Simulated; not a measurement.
Base system: AlN in the wurtzite structure (space group P6_3mc, No. 186; a = 3.130 Å, c = 5.018 Å). Axes: x lies along a and z along c of the hexagonal cell.

Method: plane-wave PAW DFT at the PBE level (unnamed code 420 eV), spin-orbit coupling left out.

Before the change:

The band gap comes out as 4.03 eV and the shortest interatomic distance is 1.902 Å.

It is then changed as follows: a pure shear with ε_xz = ε_zx = 0.0100, atoms relaxed at fixed cell.

Problem. What happens to the band gap, shortest interatomic distance, stress, energy relative to the base and electron mass?

Solution. The band gap shrinks by 0.02 eV to 4.01 eV; the shortest interatomic distance shrinks by 0.004 Å, from 1.902 Å to 1.898 Å; the stress (xx, yy, zz, yz, xz, xy; compression positive) is (-0.05, 0.02, 0.07, 0.00, -2.23, 0.00) GPa; the energy goes up by 1.5 meV/atom; the electron mass is 0.30 mₑ along x, 0.30 mₑ along y, 0.28 mₑ along z (at Γ).

The cells carry an imposed strain or load. Masses are band curvatures over ±0.01 Å⁻¹ around the edge. No phonon test of stability was made.
